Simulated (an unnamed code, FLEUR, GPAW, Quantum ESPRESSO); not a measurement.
# Code comparison for Ti2Cu (I4/mmm, 3 atoms in the cell)

Self-consistent single point.

```xyz
3
Lattice="-1.4870 1.4870 5.4064 1.4870 -1.4870 5.4064 1.4870 1.4870 -5.4064" Properties=species:S:1:pos:R:3 pbc="T T T"
Ti     0.0000     0.0000     7.1511
Ti     0.0000     0.0000     3.6616
Cu     0.0000     0.0000     0.0000
```

All programs got the same cell, k-point mesh and kind of occupations (in the unnamed code's words: kpoints.mp_grid.grid = 11 11 11; scf.occupations.method = fermi_dirac; scf.occupations.width = 0.136 eV); potentials, basis and cutoffs are each program's usual ones.

```tsv
code	model	pressure (GPa)	largest force (eV/Å)	cutoff
FLEUR	PBEsol, all-electron FLAPW (FLEUR), scalar-relativistic valence	–	0.003	Kmax 4.2 1/bohr
GPAW	PBEsol, GPAW PAW datasets PBEsol (made by gpaw-setup)	-7.88	0.043	850 eV
Quantum ESPRESSO	PBEsol, GBRV 1.5 ultrasoft (PBESOL) pseudopotentials	-8.55	0.022	50 Ry
unnamed code	PBEsol, PAW files made with PBE	-8.32	0.021	420 eV
```

A dash marks a value that a program does not give, or that is left out as unsure.

The spread over the programs that give each value: pressure within 0.67 GPa; largest force within 0.040 eV/Å.

The starting cell comes from a database of computed structures (which also holds hypothetical and non-ambient phases and stackings), without a prior relaxation at this level. Its lattice was rescaled by a random factor within 2.5 % of one. On the unnamed code's run: Spin polarisation is off. In the base run, with a pressure of about -8 GPa the cell is away from its equilibrium volume at this level.

Q: Why do the programs differ, and what cannot be compared?

A: Differences of this kind can come from the potentials, where these differ, and from what each basis and cutoff leave unconverged. The valence holds different numbers of electrons (FLEUR 35, GPAW 35, Quantum ESPRESSO 43, the unnamed code 43). The zero of total energies and Fermi levels follows the potentials and each program's conventions, so they are not compared here. FLEUR treats all electrons, but the usual bases taken here (sphere radii, linearisation, local orbitals, empty states) were not tested for convergence, so the values are no reference for the others. The unnamed code's pressure is given at a fixed set of plane waves, as the other plane-wave codes print theirs; with its correction for the finite basis it is -8.28 GPa.

Left out of this page: ABINIT (stopped by limits of time or memory); SIESTA (unsound by tests on forces, stress, charge or solver warnings).

Keys are those of the unnamed code.
